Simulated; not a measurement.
Starting geometry of a relaxation of a model of amorphous Si₂₄O₅₁Lu₂, as a machine-learned potential (CHGNet) left it. It is a model cell: composition and starting density were chosen by hand, and all elements were melted together.

```xyz
77
Lattice="10.5017 0.0000 0.0000 0.0000 10.5017 0.0000 0.0000 0.0000 10.5017" Properties=species:S:1:pos:R:3 pbc="T T T"
Si     6.4850     4.2406     6.7479
Si     3.3269     5.0020    10.0990
Si     8.1033     4.3915     1.3107
Si     9.9450     8.1009     5.6040
Si     6.9944     7.2677     0.9915
Si     8.3718    10.2560     7.3496
Si     4.5621     8.5574     6.4775
Si     1.8041     2.0432     4.1709
Si     4.6373     0.9271     9.8732
Si     9.3386     5.5714     7.2758
Si     5.9711     3.9239     3.5344
Si     6.5598    10.2269     5.1199
Si     1.2362     3.9018     6.2483
Si     6.9099     2.8056     9.5342
Si     9.8127     6.4298    10.3586
Si     3.6301     5.6918     7.1278
Si     4.5652     1.4363     3.6310
Si     4.5488     5.5701     1.6151
Si     9.5346     1.1625     9.5058
Si     1.8175     9.9497     6.0176
Si     0.0329     9.3960     0.9605
Si     8.5243     9.0249     3.1209
Si     2.5445     0.5390     1.6838
Si     6.1156     9.0421     9.1842
O      6.3547     3.8396     5.1322
O      5.5942     2.1794    10.2446
O      5.9310     8.7828     5.5772
O      6.7676     3.0962     7.9162
O      0.9698     3.3750     4.6532
O      4.1193     1.0202     8.3810
O      5.6644     2.4224     2.9347
O      3.1918     1.0562     0.2705
O      7.5554    10.1011     3.8391
O      7.1916     4.5544     2.6483
O      3.3953     2.3898     4.2466
O      0.3304     5.3309     0.3120
O      5.4002    10.0276    10.2798
O      0.9399     8.6810     5.4183
O      4.6524     4.8303     3.0801
O     10.3169     7.8935     0.3609
O      9.3718     3.5193     1.6439
O      5.0266     8.6878     8.0447
O      2.4681     3.6524     9.9629
O      3.2843     5.9013     8.7308
O      3.9902     7.0568     6.3414
O      5.6413     6.7810     1.7152
O      1.9180     2.6574     6.9450
O      2.3356     5.1254     6.3049
O      7.3907     0.4851     6.2901
O      7.7757     5.2485     6.8927
O      7.6287     8.3860     1.9313
O      9.8019     9.6994     2.3806
O      9.8560    10.3127    10.3324
O      5.0172     4.8265     7.1095
O      7.3741     4.1159    10.3859
O      3.0182     5.9142     1.0478
O      8.0851     1.7351     9.8908
O      1.6122     9.7595     1.2946
O      3.8286     0.3133     2.6625
O      6.6564     7.7110     9.9830
O      1.6132     1.7562     2.4410
O      9.9692     6.6278     6.2359
O      9.1000     9.0213     6.6293
O      0.2853     2.1381     9.8216
O      1.4814     0.6280     4.8720
O      3.4090     9.5447     5.9131
O      5.3161     0.6858     4.8139
O      9.4504     0.8311     7.9101
O      9.3606     6.2421     8.7992
O      1.4868    10.3325     7.5295
O      8.3419     6.1451     0.8710
O      7.4683     9.6926     8.5785
O      9.1195     7.9553     4.1885
O      4.8711     4.7236     0.2128
O     10.3221     4.2804     7.0297
Lu     2.0885     1.5402     8.5647
Lu     0.8298     3.4367     0.8866
```

Level of theory: PBE, scalar-relativistic without spin-orbit coupling (plane waves to 420 eV, PAW). Sampling: the zone centre alone; Fermi-Dirac width 0.02 eV; no spin polarisation. The cell may change its shape at fixed volume.

Bonds are counted up to Si-Si 2.60 Å, Si-O 2.00 Å, Si-Lu 3.28 Å, O-O 1.58 Å, O-Lu 2.78 Å, Lu-Lu 4.11 Å. Two cations that share two anions don't count as bonded, nor two that share one unless they lie closer than Si-Si 2.38 Å, Si-Lu 3.19 Å, Lu-Lu 4.00 Å.

Question: What does the relaxation do?

Answer: The energy falls by 14 meV/atom in 18 steps, and the largest force component goes from 0.62 to 0.019 eV/Å. The calculation finished and met its thresholds. Stress components of up to 0.9 GPa stay. Mean coordination at one set of cut-offs (metal atoms count anions alone where O, N, F or Cl are present): Si 4.00 to 4.00, O 2.10 to 2.10, Lu 5.50 to 5.50.

Question: Which 6 atoms move most, and how (Å, apart from the cell's own change and a common shift)?

Answer: 
```tsv
atom	dx	dy	dz
O63	0.02	-0.26	0.44
O73	-0.40	0.25	0.17
O49	0.27	-0.34	-0.20
O33	-0.31	0.02	-0.33
O66	-0.18	-0.18	-0.14
O51	0.15	0.01	-0.23
```
